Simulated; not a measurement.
Start from NbN in the rock salt structure (space group Fm-3m, No. 225; relaxed with 0.1 eV smearing).

```
NbN
1.0
    0.00000     2.20610     2.20610
    2.20610     0.00000     2.20610
    2.20610     2.20610     0.00000
N Nb
1 1
Direct
  0.00000   0.00000   0.00000
  0.50000   0.50000   0.50000
```

Cartesian axes are those of the cell as printed.

Computed with r2SCAN, spin-orbit coupling left out, earlier PAW set.

Perturbation: uniaxial strain ε_yy = −1.57 %, all other strain components held at zero, atoms relaxed at fixed cell.

Q: Predict the stress tensor and what it implies for the stiffness.

A: Stress of the strained cell less that of the base (GPa, compression positive):
```
    2.3     0.0     0.0
    0.0    11.8     0.0
    0.0     0.0     2.3
```

Then −Δσ_ii/ε with ε = -0.0157 gives secant stiffness values (nonlinear terms included at this strain): C22 ≈ 753 GPa, C12 ≈ 147 GPa and C23 ≈ 147 GPa.

As a check, the harmonic strain energy −½ V₀ Δσ:ε is 6.2 meV/atom; the computed energy rise is 6.0 meV/atom.

No phonon test of stability was made. The final runs are not spin-polarised.
